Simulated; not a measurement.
We look at the energy change from cell B to cell A (H taken out, in a slab cell with nine atoms a plane). Reaction: cell B → cell A + H (atom). Negative: the products are lower in energy.

Cell A: a slab of composition C36H17Si36 built on SiC (3C, zinc blende, F-43m) (111), with the lower 45 C and Si atoms on that crystal's sites and the Si and C planes above them in twinned stacking, 89 atoms, hexagonal cell of 9.29 Å (74.8 Å²), symmetry P3m1 within 0.02 Å, 10.8 Å thick under 16 Å of vacuum, in-plane vectors held at the crystal's; planes from bottom to top: H9 | C9 | Si9 | C9 | Si9 | C9 | Si9 | C9 | Si9 | H8, its two faces unlike (dipole correction applied); foreign atoms: nine times H bound to 1 C at 1.11 Å; eight times H bound to 1 Si at 1.50 Å; spin state with PBE: net moment 1.0 μB a cell, k-point mesh 3×3×1.
```yaml
crystal:
  lattice:
    - [9.29080, 0.00000, 0.00000]
    - [-4.64540, 8.04607, 0.00000]
    - [0.00000, 0.00000, 26.84103]
  atoms:
    - { symbol: C, position: [0.00000, 0.00000, 0.34063] }
    - { symbol: Si, position: [0.11110, 0.22220, 0.36282] }
    - { symbol: C, position: [0.11111, 0.22222, 0.43341] }
    - { symbol: Si, position: [0.22225, 0.11112, 0.45716] }
    - { symbol: C, position: [0.22226, 0.11113, 0.52803] }
    - { symbol: Si, position: [0.11112, 0.22224, 0.55135] }
    - { symbol: C, position: [0.11169, 0.22339, 0.62209] }
    - { symbol: Si, position: [0.00000, 0.00000, 0.64387] }
    - { symbol: H, position: [0.00000, 0.00000, 0.29942] }
    - { symbol: C, position: [0.99998, 0.33329, 0.34063] }
    - { symbol: Si, position: [0.11108, 0.55554, 0.36277] }
    - { symbol: C, position: [0.11104, 0.55552, 0.43335] }
    - { symbol: Si, position: [0.22229, 0.44457, 0.45710] }
    - { symbol: C, position: [0.22233, 0.44466, 0.52789] }
    - { symbol: Si, position: [0.11113, 0.55556, 0.55147] }
    - { symbol: C, position: [0.11111, 0.55555, 0.62213] }
    - { symbol: Si, position: [0.99997, 0.33353, 0.64535] }
    - { symbol: H, position: [0.00010, 0.33339, 0.70122] }
    - { symbol: H, position: [0.99989, 0.33315, 0.29942] }
    - { symbol: C, position: [0.99998, 0.66669, 0.34063] }
    - { symbol: Si, position: [0.11110, 0.88890, 0.36282] }
    - { symbol: C, position: [0.11111, 0.88889, 0.43341] }
    - { symbol: Si, position: [0.22229, 0.77771, 0.45710] }
    - { symbol: C, position: [0.22233, 0.77767, 0.52789] }
    - { symbol: Si, position: [0.11112, 0.88888, 0.55135] }
    - { symbol: C, position: [0.11169, 0.88831, 0.62209] }
    - { symbol: Si, position: [0.99997, 0.66643, 0.64535] }
    - { symbol: H, position: [0.00010, 0.66671, 0.70122] }
    - { symbol: H, position: [0.99989, 0.66673, 0.29942] }
    - { symbol: C, position: [0.33331, 0.00002, 0.34063] }
    - { symbol: Si, position: [0.44444, 0.22222, 0.36284] }
    - { symbol: C, position: [0.44444, 0.22222, 0.43343] }
    - { symbol: Si, position: [0.55555, 0.11110, 0.45718] }
    - { symbol: C, position: [0.55556, 0.11112, 0.52803] }
    - { symbol: Si, position: [0.44446, 0.22223, 0.55154] }
    - { symbol: C, position: [0.44438, 0.22219, 0.62221] }
    - { symbol: Si, position: [0.33357, 0.00003, 0.64535] }
    - { symbol: H, position: [0.33329, 0.99990, 0.70122] }
    - { symbol: H, position: [0.33327, 0.00011, 0.29942] }
    - { symbol: C, position: [0.33331, 0.33329, 0.34063] }
    - { symbol: Si, position: [0.44446, 0.55554, 0.36277] }
    - { symbol: C, position: [0.44448, 0.55552, 0.43335] }
    - { symbol: Si, position: [0.55555, 0.44445, 0.45718] }
    - { symbol: C, position: [0.55556, 0.44444, 0.52803] }
    - { symbol: Si, position: [0.44444, 0.55556, 0.55147] }
    - { symbol: C, position: [0.44445, 0.55555, 0.62213] }
    - { symbol: Si, position: [0.33357, 0.33353, 0.64535] }
    - { symbol: H, position: [0.33329, 0.33339, 0.70122] }
    - { symbol: H, position: [0.33327, 0.33315, 0.29942] }
    - { symbol: C, position: [0.33333, 0.66667, 0.34060] }
    - { symbol: Si, position: [0.44446, 0.88892, 0.36277] }
    - { symbol: C, position: [0.44448, 0.88896, 0.43335] }
    - { symbol: Si, position: [0.55543, 0.77771, 0.45710] }
    - { symbol: C, position: [0.55534, 0.77767, 0.52789] }
    - { symbol: Si, position: [0.44444, 0.88887, 0.55147] }
    - { symbol: C, position: [0.44445, 0.88889, 0.62213] }
    - { symbol: Si, position: [0.33333, 0.66667, 0.64523] }
    - { symbol: H, position: [0.33333, 0.66667, 0.70113] }
    - { symbol: H, position: [0.33333, 0.66667, 0.29940] }
    - { symbol: C, position: [0.66671, 0.00002, 0.34063] }
    - { symbol: Si, position: [0.77778, 0.22222, 0.36284] }
    - { symbol: C, position: [0.77778, 0.22222, 0.43343] }
    - { symbol: Si, position: [0.88888, 0.11112, 0.45716] }
    - { symbol: C, position: [0.88887, 0.11113, 0.52803] }
    - { symbol: Si, position: [0.77777, 0.22223, 0.55154] }
    - { symbol: C, position: [0.77781, 0.22219, 0.62221] }
    - { symbol: Si, position: [0.66647, 0.00003, 0.64535] }
    - { symbol: H, position: [0.66661, 0.99990, 0.70122] }
    - { symbol: H, position: [0.66685, 0.00011, 0.29942] }
    - { symbol: C, position: [0.66667, 0.33333, 0.34066] }
    - { symbol: Si, position: [0.77778, 0.55556, 0.36284] }
    - { symbol: C, position: [0.77778, 0.55556, 0.43343] }
    - { symbol: Si, position: [0.88890, 0.44445, 0.45718] }
    - { symbol: C, position: [0.88888, 0.44444, 0.52803] }
    - { symbol: Si, position: [0.77777, 0.55554, 0.55154] }
    - { symbol: C, position: [0.77781, 0.55562, 0.62221] }
    - { symbol: Si, position: [0.66667, 0.33333, 0.64526] }
    - { symbol: H, position: [0.66667, 0.33333, 0.70114] }
    - { symbol: H, position: [0.66667, 0.33333, 0.29946] }
    - { symbol: C, position: [0.66671, 0.66669, 0.34063] }
    - { symbol: Si, position: [0.77780, 0.88890, 0.36282] }
    - { symbol: C, position: [0.77778, 0.88889, 0.43341] }
    - { symbol: Si, position: [0.88888, 0.77775, 0.45716] }
    - { symbol: C, position: [0.88887, 0.77774, 0.52803] }
    - { symbol: Si, position: [0.77776, 0.88888, 0.55135] }
    - { symbol: C, position: [0.77661, 0.88831, 0.62209] }
    - { symbol: Si, position: [0.66647, 0.66643, 0.64535] }
    - { symbol: H, position: [0.66661, 0.66671, 0.70122] }
    - { symbol: H, position: [0.66685, 0.66673, 0.29942] }
```

Cell B: a slab of composition C36H18Si36 built on SiC (3C, zinc blende, F-43m) (111), with the lower 45 C and Si atoms on that crystal's sites and the Si and C planes above them in twinned stacking, 90 atoms, hexagonal cell of 9.29 Å (74.8 Å²), symmetry P3m1 within 0.02 Å, 10.8 Å thick under 16 Å of vacuum, in-plane vectors held at the crystal's; planes from bottom to top: H9 | C9 | Si9 | C9 | Si9 | C9 | Si9 | C9 | Si9 | H9, its two faces unlike (dipole correction applied); foreign atoms: nine times H bound to 1 Si at 1.50 Å; nine times H bound to 1 C at 1.11 Å; spin state with PBE: run without spin, k-point mesh 3×3×1.
```xyz
90
Lattice="9.2908 0.0000 0.0000 -4.6454 8.0461 0.0000 0.0000 0.0000 26.8410" Properties=species:S:1:pos:R:3 pbc="T T T"
C      0.0000     0.0000     9.1434
Si     0.0000     1.7880     9.7388
C      0.0000     1.7880    11.6335
Si     1.5485     0.8940    12.2711
C      1.5485     0.8940    14.1723
Si     0.0000     1.7880    14.8023
C      0.0000     1.7880    16.6987
Si     0.0000     0.0000    17.3177
H      0.0000     0.0000    18.8179
H      0.0000     0.0000     8.0373
C     -1.5485     2.6820     9.1434
Si    -1.5485     4.4700     9.7388
C     -1.5485     4.4700    11.6335
Si     0.0000     3.5760    12.2711
C      0.0000     3.5760    14.1723
Si    -1.5485     4.4700    14.8023
C     -1.5485     4.4700    16.6987
Si    -1.5485     2.6820    17.3177
H     -1.5485     2.6820    18.8179
H     -1.5485     2.6820     8.0373
C     -3.0969     5.3640     9.1434
Si    -3.0969     7.1521     9.7388
C     -3.0969     7.1521    11.6335
Si    -1.5485     6.2581    12.2711
C     -1.5485     6.2581    14.1723
Si    -3.0969     7.1521    14.8023
C     -3.0969     7.1521    16.6987
Si    -3.0969     5.3640    17.3177
H     -3.0969     5.3640    18.8179
H     -3.0969     5.3640     8.0373
C      3.0969     0.0000     9.1434
Si     3.0969     1.7880     9.7388
C      3.0969     1.7880    11.6335
Si     4.6454     0.8940    12.2711
C      4.6454     0.8940    14.1723
Si     3.0969     1.7880    14.8023
C      3.0969     1.7880    16.6987
Si     3.0969     0.0000    17.3177
H      3.0969     0.0000    18.8179
H      3.0969     0.0000     8.0373
C      1.5485     2.6820     9.1434
Si     1.5485     4.4700     9.7388
C      1.5485     4.4700    11.6335
Si     3.0969     3.5760    12.2711
C      3.0969     3.5760    14.1723
Si     1.5485     4.4700    14.8023
C      1.5485     4.4700    16.6987
Si     1.5485     2.6820    17.3177
H      1.5485     2.6820    18.8179
H      1.5485     2.6820     8.0373
C      0.0000     5.3640     9.1434
Si     0.0000     7.1521     9.7388
C      0.0000     7.1521    11.6335
Si     1.5485     6.2581    12.2711
C      1.5485     6.2581    14.1723
Si     0.0000     7.1521    14.8023
C      0.0000     7.1521    16.6987
Si     0.0000     5.3640    17.3177
H      0.0000     5.3640    18.8179
H      0.0000     5.3640     8.0373
C      6.1939     0.0000     9.1434
Si     6.1939     1.7880     9.7388
C      6.1939     1.7880    11.6335
Si     7.7423     0.8940    12.2711
C      7.7423     0.8940    14.1723
Si     6.1939     1.7880    14.8023
C      6.1939     1.7880    16.6987
Si     6.1939     0.0000    17.3177
H      6.1939     0.0000    18.8179
H      6.1939     0.0000     8.0373
C      4.6454     2.6820     9.1434
Si     4.6454     4.4700     9.7388
C      4.6454     4.4700    11.6335
Si     6.1939     3.5760    12.2711
C      6.1939     3.5760    14.1723
Si     4.6454     4.4700    14.8023
C      4.6454     4.4700    16.6987
Si     4.6454     2.6820    17.3177
H      4.6454     2.6820    18.8179
H      4.6454     2.6820     8.0373
C      3.0969     5.3640     9.1434
Si     3.0969     7.1521     9.7388
C      3.0969     7.1521    11.6335
Si     4.6454     6.2581    12.2711
C      4.6454     6.2581    14.1723
Si     3.0969     7.1521    14.8023
C      3.0969     7.1521    16.6987
Si     3.0969     5.3640    17.3177
H      3.0969     5.3640    18.8179
H      3.0969     5.3640     8.0373
```

Reference: an isolated H atom (doublet) in a box of 11 × 11 × 12 Å.

Plane-wave PAW calculations with the program, its default PAW set, cutoff 420 eV. The structures are at rest with PBE, within the held lattices; other levels are single points on them. HSE06 runs on coarser k-point meshes, mended by the PBE difference between the two meshes. Neutral cells; Fermi-Dirac smearing of at most 0.05 eV in the solids, energies taken to zero width. The lattices are those relaxed with PBE or held as stated, so at other levels the solids can be strained, which adds to the spread. Larger cells are relaxed from a start prepared with the learned potential CHGNet, on a coarser mesh till forces fall under 0.03 eV/Å, which some starts already meet. A dispersion term (D3(BJ), or D4 for r2SCAN) was computed beside these levels and is taken off wherever the name lacks it. No zero-point or thermal terms. The structures are the rest points that the relaxations reached, not proven lowest. Spin states are those reached from the starting moments, not proven ground states. Values are for these cell sizes. Cell A has symmetry P3m1 within 0.02 Å and got no random move, so less symmetric positions, which may lie lower, weren't tried. Cell B has symmetry P3m1 within 0.02 Å and got no random move, so less symmetric positions, which may lie lower, weren't tried.

Q: Give the value at the level PBE.

A: 3.78 eV, for cell B → cell A + H (atom).

Q: List the value at the remaining levels and say how far they part.

A: 
| Functional | value (eV) | less PBE |
|---|---|---|
| HSE06 | 3.87 | 0.09 |

The levels shown span 0.09 eV, from PBE (3.78) to HSE06 (3.87).
